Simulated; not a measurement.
```
CELL_PARAMETERS angstrom
      2.52547     0.00000     0.00000
      0.00000     3.57155     0.00000
      0.00000     0.00000    23.11019
ATOMIC_POSITIONS crystal
  C  0.00000 0.98326 0.00000
  C  0.50000 0.22904 0.99976
  C  0.50000 0.47535 0.05426
  C  0.00000 0.72397 0.05426
  C  0.00000 0.98326 0.10853
  C  0.50000 0.22904 0.10877
  B  0.50000 0.49573 0.16461
  N  0.00000 0.75268 0.16420
  B  0.00000 0.00563 0.22024
  N  0.50000 0.25544 0.22090
  B  0.50000 0.50436 0.27616
  N  0.00000 0.75485 0.27585
  B  0.00000 0.00479 0.33163
  N  0.50000 0.25525 0.33178
  B  0.50000 0.50458 0.38736
  N  0.00000 0.75514 0.38729
  B  0.00000 0.00467 0.44296
  N  0.50000 0.25519 0.44299
  B  0.50000 0.50463 0.49862
  N  0.00000 0.75517 0.49861
  B  0.00000 0.00465 0.55426
  N  0.50000 0.25519 0.55426
  B  0.50000 0.50463 0.60990
  N  0.00000 0.75517 0.60991
  B  0.00000 0.00467 0.66556
  N  0.50000 0.25519 0.66553
  B  0.50000 0.50458 0.72117
  N  0.00000 0.75514 0.72123
  B  0.00000 0.00479 0.77690
  N  0.50000 0.25525 0.77675
  B  0.50000 0.50436 0.83237
  N  0.00000 0.75485 0.83268
  B  0.00000 0.00563 0.88828
  N  0.50000 0.25544 0.88762
  B  0.50000 0.49573 0.94392
  N  0.00000 0.75268 0.94432
```

The numbers are results of PBE (plane waves to 420 eV, PAW), not measurements. Spin–orbit coupling is left out; PBE gaps are too small against experiment. Its k-point mesh 9×7×1, Fermi–Dirac width 0.01 eV.

Task: This cell holds two materials in layers. Name them, and give its gap.

Result: A (110) superlattice of 3 layers of C and 15 of BN (both in the zinc blende type), in-plane lattice that of C; the cell holds C6B15N15.
| Quantity | Result |
|---|---|
| strain of bulk BN held on this lattice, in plane and along the normal | -1.47 %, then +0.34 % |
| PBE gap of the superlattice over the mesh and listed points off it | 3.57 eV |
